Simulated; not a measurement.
# Response to strain in NaCl

Base system: NaCl in the rock salt structure (space group Fm-3m, No. 225; a = 5.696 Å). Axes: x, y, z lie along the cube axes.

Strains are applied to the cell and any free atomic positions relax.

Level of theory: PBE, PAW, cutoff 420 eV, no SOC.

Notes on the quantities. energy relative to the base: free energy F.

```
change                          band gap  volume per atom   electron mass  energy relative to the base
------------------------------  --------  ---------------  --------------  ---------------------------
base                             5.00 eV         23.09 Å³  0.40 mₑ (at Γ)                   0 meV/atom
uniaxial strain ε_zz = −3.00 %   5.10 eV         22.40 Å³  0.40 mₑ (at Γ)                +3.5 meV/atom
uniaxial strain ε_zz = −2.00 %   5.07 eV         22.63 Å³  0.40 mₑ (at Γ)                +1.5 meV/atom
uniaxial strain ε_zz = −1.50 %   5.05 eV         22.75 Å³  0.40 mₑ (at Γ)                +0.8 meV/atom
uniaxial strain ε_zz = −1.00 %   5.03 eV         22.86 Å³  0.40 mₑ (at Γ)                +0.4 meV/atom
uniaxial strain ε_zz = +0.50 %   4.98 eV         23.21 Å³  0.40 mₑ (at Γ)                +0.1 meV/atom
uniaxial strain ε_zz = +1.50 %   4.93 eV         23.44 Å³  0.40 mₑ (at Γ)                +0.7 meV/atom
uniaxial strain ε_zz = +2.00 %   4.91 eV         23.56 Å³  0.40 mₑ (at Γ)                +1.2 meV/atom
uniaxial strain ε_zz = +2.50 %   4.89 eV         23.67 Å³  0.41 mₑ (at Γ)                +1.9 meV/atom
uniaxial strain ε_zz = +3.00 %   4.87 eV         23.79 Å³  0.41 mₑ (at Γ)                +2.7 meV/atom
```

Masses are band curvatures over ±0.01 Å⁻¹ around the edge. Stability against distortions was not tested.
